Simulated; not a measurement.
Consider the following.

End structure of H on the unreconstructed (101) (indexed on the two-atom tetragonal cell) surface of TiAl (top plane Al + Ti), one in a 2x1 cell, started at the site 'hollow Al-Ti-Ti over Al at depth 2.4 Å':

```xyz
17
Lattice="5.6510 0.0000 0.0000 0.0000 4.9523 0.0000 0.0000 0.0000 26.0000" Properties=species:S:1:pos:R:3 pbc="T T T"
Al     0.0000     3.2727     9.4538
Al     2.8255     3.2727     9.4538
Ti     1.4127     0.8065     9.5916
Ti     4.2382     0.8065     9.5916
Al     0.0000     1.7228    11.8277
Al     2.8255     1.7228    11.8277
Ti     1.4127     4.1996    11.8549
Ti     4.2382     4.1996    11.8549
Al     0.0000     0.1295    14.1498
Al     2.8255     0.1316    14.1694
Ti     1.4119     2.6113    14.1603
Ti     4.2391     2.6113    14.1603
Al     0.0000     3.4385    16.5412
Al     2.8255     3.4931    16.5437
Ti     1.3848     1.0033    16.4063
Ti     4.2662     1.0033    16.4063
H      0.0000     0.1799    17.4422
```

Set-up: 17 atoms, 7.1 Å thick at the start under the adsorbate (thin: gaps and levels are the slab's own); mesh 5x6x1; 0.1 eV smearing; dipole correction on; single point; on the structure that PBE left; no spin, no spin-orbit, no U, no dispersion correction.

A negative energy means that adsorption releases energy.

Question: Estimate the adsorption energy against ½ H2(g) at the same level that r2SCAN, at the PBE geometry run with an electronic-structure code returns for this input.

Answer: -0.92 eV

Question: What is the computed shift of the top vacuum level against the bottom one, relative to the same slab when clean (r2SCAN, at the PBE geometry)?

Answer: -0.072 eV

Question: Give the change of the work function at the level r2SCAN, at the PBE geometry.

Answer: -0.074 eV
